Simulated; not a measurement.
The starting structures come from a database of crystals and need not be the phases stable at ambient conditions.

By LDA and PBEsol, the system below comes out a metal.

Consider the following.

```
InSb
1.0
    4.34661     0.00000     0.00000
   -2.17330     3.76427     0.00000
    2.17330     1.25476     3.54899
In Sb
1 1
Direct
  0.00000   0.00000   0.00000
  0.00000   0.50000   0.50000
```

Space group of this cell: Fm-3m, rock salt. The cell is taken as given; by PBEsol its mean pressure is -2.7 GPa.

The current runs along the normal of the first two printed vectors, the (111) plane. All runs by the program, plane waves and PAW, without spin-orbit coupling; the base is PBEsol. G/A is the ballistic conductance per area, averaged over 0.1 eV about the Fermi level. The k-mesh across the current is 24×24, but 30×30 in the two runs whose lengths across the current are scaled by 0.98, so small differences between runs can come partly from the mesh.

```
run                                                      mean pressure (GPa)  G/A, both spins (10¹⁵ S/m²)
-------------------------------------------------------  -------------------  ---------------------------
base                                                                    -2.7                         0.91
all lengths scaled by 0.98                                               0.3                            …
all lengths scaled by 1.02                                              -4.9                         0.89
lda in place of pbesol                                                  -4.2                         0.93
lengths across the current scaled by 0.98, ions clamped                 -0.8                            …
lengths across the current scaled by 1.02, ions clamped                 -4.2                         0.91
lengths along the current scaled by 0.97, ions clamped                  -1.3                            …
lengths along the current scaled by 1.03, ions clamped                  -3.9                         0.89
```

Question: What belongs in the gaps?

Answer: 
- all lengths scaled by 0.98, G/A, both spins (10¹⁵ S/m²): 0.92
- lengths across the current scaled by 0.98, ions clamped, G/A, both spins (10¹⁵ S/m²): 0.88
- lengths along the current scaled by 0.97, ions clamped, G/A, both spins (10¹⁵ S/m²): 0.95
